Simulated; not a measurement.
# MoS2, element substitutions

Start from MoS2 in the 3R-MoS2 type structure (space group R3m, No. 160; a = 3.1156 Å, c = 17.3564 Å (hexagonal axes); layered, stacked along the Cartesian z axis).

Each row replaces one element on all its sites; cell and atoms are relaxed.

Levels (PAW): PBEsol-D3(BJ) (420 eV, scalar-relativistic without spin-orbit coupling); r2SCAN (500 eV, no spin-orbit coupling).

Band gaps by level, all at the geometries relaxed with PBEsol-D3(BJ):

```json
[
 {"case": "base", "PBEsol-D3(BJ)": "0.50 eV", "r2SCAN": "0.65 eV"},
 {"case": "Mo → W", "PBEsol-D3(BJ)": "0.67 eV", "r2SCAN": "0.82 eV"},
 {"case": "S → Pt", "PBEsol-D3(BJ)": "zero", "r2SCAN": "zero"}
]
```

Single points use the geometry relaxed with PBEsol-D3(BJ). Spin-orbit coupling, missing from the scalar runs, can matter with W. Stability against distortions was not tested. As relaxed here, MoPt2 is a hypothetical phase, not in the database extracts checked. All final runs are without spin polarisation. MoPt2 changed shape or symmetry markedly on relaxing and may have left the parent's structure type.
